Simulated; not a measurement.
Reference: Re (P6_3/mmc), PBEsol, DFPT electron-phonon coupling, linearised Boltzmann equation (plane waves, PAW, scalar-relativistic); axes and stresses refer to this cell.

```
Re
1.0
    2.74906     0.00000     0.00000
   -1.37453     2.38075     0.00000
    0.00000     0.00000     4.44852
Re
2
Direct
  0.33333   0.66667   0.25000
  0.66667   0.33333   0.75000
```

The resistivity at 300 K is 12.6 μΩ·cm and the electron-phonon coupling λ is 0.68. The logarithmic mean phonon energy is 15.4 meV.

Change: hydrostatic pressure 30 GPa. What happens to resistivity at 300 K, electron-phonon coupling λ, logarithmic mean phonon energy?

resistivity at 300 K drops to 8.7 μΩ·cm; electron-phonon coupling λ decreases to 0.55; logarithmic mean phonon energy increases to 18.3 meV.

Metals; harmonic phonons alone scatter; means over directions. Halving the electron mesh moves these values by up to 4 %; q meshes are mostly untested. Spin-orbit coupling is left out unless a row names it. Stresses and pressures are the targets of the relaxation.  The structure type is held under load, also where the real crystal would transform.
